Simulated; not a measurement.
Consider the following.

```
SiS2
1.0
   -3.17850     5.62545     2.73756
    3.17850    -5.62545     2.73756
    3.17850     5.62545    -2.73756
S Si
4 2
Direct
  0.89660   0.81674   0.71334
  0.39660   0.68326   0.07987
  0.60340   0.31674   0.92013
  0.10340   0.18326   0.28666
  0.75000   0.75000   0.00000
  0.25000   0.25000   0.00000
```

No spin polarisation.

A single point on SiS2 with a change (uniaxial stress, 2 GPa compression along z), its geometry relaxed with PBE.

Method: r2SCAN/PAW, no spin-orbit coupling, earlier PAW set. Γ-centred 8×8×8 mesh, Fermi–Dirac width 0.05 eV.

### Question
What gap character does the calculation give?

### Answer
Indirect, from a point on the line Σ₀–Γ, near Σ₀, to G₀–X (20 % along).

### Question
Predict the smallest direct gap.

### Answer
3.85 eV.

### Question
What band gap does the calculation give?

### Answer
3.48 eV.

### Question
What pressure does the calculation give?

### Answer
-0.63 GPa.

Single points use the geometry relaxed with PBE, which without a dispersion correction sets the chains too far apart. Load acts through the strain it causes; cell and atoms are relaxed under it. Beyond what the load breaks, stability against distortions was not tested. The cell was made from SiS₂ (space group Ibam, No. 72; made of chains) by this change: uniaxial stress, 2 GPa compression along z.
